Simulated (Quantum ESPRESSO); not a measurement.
# Quantum ESPRESSO run on SrAl2 (Imm2, 6 atoms in the cell): self-consistent single point

Method of the run: PBEsol, SSSP 1.1.2 efficiency (PBE) pseudopotentials (plane waves; Quantum ESPRESSO).

This input was run:

```fortran
&CONTROL
 calculation = 'scf'
 prefix = 'scf'
 outdir = './tmp/'
 pseudo_dir = './'
 tprnfor = .true.
 tstress = .true.
/
&SYSTEM
 ibrav = 11
 celldm(1) = 9.04039309
 celldm(2) = 1.6476378405
 celldm(3) = 1.6441959293
 nat = 6
 ntyp = 2
 ecutwfc = 40
 ecutrho = 320
 occupations = 'smearing'
 smearing = 'gaussian'
 degauss = 0.0073499
 input_dft = 'pbesol'
/
&ELECTRONS
 conv_thr = 1.0d-10
 mixing_beta = 0.4
/
ATOMIC_SPECIES
Sr    87.6200  Sr_pbe_v1.uspp.F.UPF
Al    26.9815  Al.pbe-n-kjpaw_psl.1.0.0.UPF
ATOMIC_POSITIONS {angstrom}
Sr   -2.39198500   -1.97056250    0.44588770
Sr    0.00000000   -1.97056250    3.53700709
Al   -2.39198500    0.54024942    2.66941112
Al    0.00000000   -4.48137442    1.26348088
Al    0.00000000   -0.54024942    6.60230312
Al   -2.39198500   -3.40087559   -2.66941112
K_POINTS {automatic}
4 4 4  0 0 0
```

Output, abridged:

```
     file Al.pbe-n-kjpaw_psl.1.0.0.UPF: wavefunction(s)  3S 3P renormalized
     G-vector sticks info
     --------------------
     sticks:   dense  smooth     PW     G-vecs:    dense   smooth      PW
     Sum        2411    1217    355                96789    34131    5461

     bravais-lattice index     =           11
     lattice parameter (alat)  =       9.0404  a.u.
     unit-cell volume          =    1000.7999 (a.u.)^3
     number of atoms/cell      =            6
     number of atomic types    =            2
     number of electrons       =        32.00
     number of Kohn-Sham states=           20
     kinetic-energy cutoff     =      40.0000  Ry
     charge density cutoff     =     320.0000  Ry
     scf convergence threshold =      1.0E-10
     mixing beta               =       0.4000
     number of iterations used =            8  plain     mixing
     Exchange-correlation= PBESOL
                           (   1   4  10   8   0   0   0)

     crystal axes: (cart. coord. in units of alat)
               a(1) = (   0.500000   0.823819   0.822098 )
               a(2) = (  -0.500000   0.823819   0.822098 )
               a(3) = (  -0.500000  -0.823819   0.822098 )

     reciprocal axes: (cart. coord. in units 2 pi/alat)
               b(1) = (  1.000000  0.000000  0.608200 )
               b(2) = ( -1.000000  0.606929  0.000000 )
               b(3) = (  0.000000 -0.606929  0.608200 )

     ./Sr_pbe_v1.uspp.F.UPF
     Pseudo is Ultrasoft + core correction, Zval = 10.0
     Using radial grid of  883 points,  6 beta functions with:
     Q(r) pseudized with  6 coefficients,  rinner =    1.400   1.400   1.400
                                                       1.400   1.400

     ./Al.pbe-n-kjpaw_psl.1.0.0.UPF
     Pseudo is Projector augmented-wave + core cor, Zval =  3.0
     Shape of augmentation charge: PSQ
     Using radial grid of 1135 points,  6 beta functions with:
     Q(r) pseudized with 0 coefficients

     atomic species   valence    mass     pseudopotential
     Sr               10.00    87.62000     Sr( 1.00)
     Al                3.00    26.98150     Al( 1.00)

      4 Sym. Ops. (no inversion) found ( 2 have fractional translation)

   Cartesian axes

     site n.     atom                  positions (alat units)
         1        Sr     tau(   1) = (  -0.5000000  -0.4119095   0.0932045  )
         2        Sr     tau(   2) = (   0.0000000  -0.4119095   0.7393456  )
         3        Al     tau(   3) = (  -0.5000000   0.1129291   0.5579908  )
         4        Al     tau(   4) = (   0.0000000  -0.9367480   0.2641072  )
         5        Al     tau(   5) = (   0.0000000  -0.1129291   1.3800887  )
         6        Al     tau(   6) = (  -0.5000000  -0.7108898  -0.5579908  )

     number of k points=    18  Gaussian smearing, width (Ry)=  0.0073
                       cart. coord. in units 2pi/alat
        k(    1) = (   0.0000000   0.0000000   0.0000000), wk =   0.0312500
        k(    2) = (   0.0000000  -0.1517324   0.1520500), wk =   0.1250000
        k(    3) = (   0.0000000   0.3034647  -0.3041000), wk =   0.0625000
   [... 15 lines left out ...]

     Dense  grid:    96789 G-vectors     FFT dimensions: (  72,  72,  72)

     Smooth grid:    34131 G-vectors     FFT dimensions: (  48,  48,  48)

     Initial potential from superposition of free atoms

     starting charge      31.9235, renormalised to      32.0000

     negative rho (up, down):  1.265E-01 0.000E+00

     Self-consistent Calculation

     iteration #  1     ecut=    40.00 Ry     beta= 0.40
     Davidson diagonalization with overlap
     ethr =  1.00E-02,  avg # of iterations =  2.3

     Threshold (ethr) on eigenvalues was too large:
     Diagonalizing with lowered threshold

     Davidson diagonalization with overlap
     ethr =  5.45E-04,  avg # of iterations =  2.2

     negative rho (up, down):  1.272E-01 0.000E+00

     total energy              =    -294.20380747 Ry
     estimated scf accuracy    <       0.18582583 Ry

     iteration #  2     ecut=    40.00 Ry     beta= 0.40
     Davidson diagonalization with overlap
     ethr =  5.81E-04,  avg # of iterations =  2.1

     negative rho (up, down):  1.286E-01 0.000E+00

     total energy              =    -294.22752726 Ry
     estimated scf accuracy    <       0.02294471 Ry

     iteration #  3     ecut=    40.00 Ry     beta= 0.40
     Davidson diagonalization with overlap
     ethr =  7.17E-05,  avg # of iterations =  5.4

     negative rho (up, down):  1.300E-01 0.000E+00

     total energy              =    -294.23066465 Ry
     estimated scf accuracy    <       0.00432052 Ry

   [... 6 blocks of this kind left out ...]

     iteration # 10     ecut=    40.00 Ry     beta= 0.40
     Davidson diagonalization with overlap
     ethr =  9.56E-12,  avg # of iterations =  5.2

     negative rho (up, down):  1.308E-01 0.000E+00

     total energy              =    -294.23112697 Ry
     estimated scf accuracy    <          9.8E-10 Ry

     iteration # 11     ecut=    40.00 Ry     beta= 0.40
     Davidson diagonalization with overlap
     ethr =  3.07E-12,  avg # of iterations =  2.5

     negative rho (up, down):  1.308E-01 0.000E+00

     End of self-consistent calculation

          k = 0.0000 0.0000 0.0000 (  4293 PWs)   bands (ev):

   -28.1454 -28.1054 -10.3886 -10.3187 -10.2421 -10.2285 -10.1808 -10.1401
    -0.9631   2.1559   3.5465   4.6568   4.8031   5.6016   5.7201   6.4889
     7.3942   8.2725   8.3817   8.7637

          k = 0.0000-0.1517 0.1521 (  4269 PWs)   bands (ev):

   -28.1436 -28.1071 -10.3883 -10.3039 -10.2484 -10.2308 -10.1755 -10.1651
    -0.6629   1.5806   3.5966   4.3597   5.4347   5.7417   6.0736   6.1888
     7.2667   8.0544   8.3550   8.6762

   [... 16 blocks of this kind left out ...]

     the Fermi energy is     7.2180 ev

!    total energy              =    -294.23112697 Ry
     estimated scf accuracy    <          6.0E-11 Ry
     smearing contrib. (-TS)   =      -0.00055885 Ry
     internal energy E=F+TS    =    -294.23056812 Ry

     The total energy is F=E-TS. E is the sum of the following terms:
     one-electron contribution =     -30.90918599 Ry
     hartree contribution      =      25.94742015 Ry
     xc contribution           =     -46.25464512 Ry
     ewald contribution        =    -108.02199371 Ry
     one-center paw contrib.   =    -134.99216345 Ry

     convergence has been achieved in  11 iterations

     negative rho (up, down):  1.308E-01 0.000E+00

     Forces acting on atoms (cartesian axes, Ry/au):

     atom    1 type  1   force =    -0.00000000    0.00000000   -0.00802696
     atom    2 type  1   force =     0.00000000    0.00000000    0.00199225
     atom    3 type  2   force =     0.00000000    0.00257571    0.00075635
     atom    4 type  2   force =     0.00000000   -0.00127533    0.00226101
     atom    5 type  2   force =     0.00000000   -0.00257571    0.00075635
     atom    6 type  2   force =     0.00000000    0.00127533    0.00226101

     Total force =     0.009813     Total SCF correction =     0.000016

     negative rho (up, down):  1.308E-01 0.000E+00
          total   stress  (Ry/bohr**3)                   (kbar)     P=       -7.39
  -0.00002926  -0.00000000   0.00000000           -4.30       -0.00        0.00
   0.00000000  -0.00007607  -0.00000000            0.00      -11.19       -0.00
   0.00000000   0.00000000  -0.00004543            0.00        0.00       -6.68

   JOB DONE.
```

The run converged in 11 iterations.

The starting cell comes from a database of computed structures (which also holds hypothetical and non-ambient phases and stackings), without a prior relaxation at this level. Its lattice was rescaled by up to half a per cent. One atom was moved a little off its site on purpose.

Cost on one core of a shared machine: roughly 2 min.
